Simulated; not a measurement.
# The (11-1) surface of monoclinic HfO2 in its 1x1 cell (cut with top plane O, bottom plane O)

These are PBE (plane waves to 420 eV, PAW) values and carry that method's errors.

Slab: 36 atoms, Hf12O24, 8.8 Å thick at the start (thin: gaps and levels are the slab's own); k 3x3x1, smearing 0.025 eV, dipole-corrected; all atoms relaxed; symmetry of the start imposed; no spin, no spin-orbit, no U.

```json
{
 "gap_of_the_slab_on_its_k_mesh": "4.06 eV",
 "highest_filled_level_below_the_top_vacuum_level": "6.57 eV",
 "energy_released_by_relaxation": "2.44 eV",
 "cost": "about 27 core-minutes (a rough figure)"
}
```
